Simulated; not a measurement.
Start from BeTe in the zinc blende structure (space group F-43m, No. 216).

```
BeTe
1.0
    0.00000     2.83176     2.83176
    2.83176     0.00000     2.83176
    2.83176     2.83176     0.00000
Be Te
1 1
Cartesian
  0.00000   0.00000   0.00000
  1.41588   1.41588   1.41588
```

Cartesian axes are those of the cell as printed.

Calculations: Kohn–Sham DFT with the PBE functional, run with PAW and 420 eV plane waves, spin-orbit coupling left out.

Strains are applied to the cell and any free atomic positions relax.

One change was made to it. Results:

The band gap drops by 0.20 eV to 1.83 eV; the valence-band top at Γ (three highest levels, from the VBM) becomes 0.00, -0.14, -0.25 eV (base: 0.00, 0.00, 0.00 eV); the smallest direct gap drops by 0.36 eV to 3.28 eV.

Problem. Which change produced these results?
(A) tensor shear ε_xy = +0.86 %
(B) tensor shear ε_xy = +0.57 %
(C) tensor shear ε_xy = +1.71 %
(D) tensor shear ε_xy = +1.43 %

Solution. C, tensor shear ε_xy = +1.71 %. For comparison, the band gap in the other runs: tensor shear ε_xy = +0.86 % gives 1.94 eV; tensor shear ε_xy = +0.57 % gives 1.98 eV; tensor shear ε_xy = +1.43 % gives 1.87 eV.

Spin-orbit coupling, missing from the scalar runs, can matter with Te. Stability against distortions was not tested.
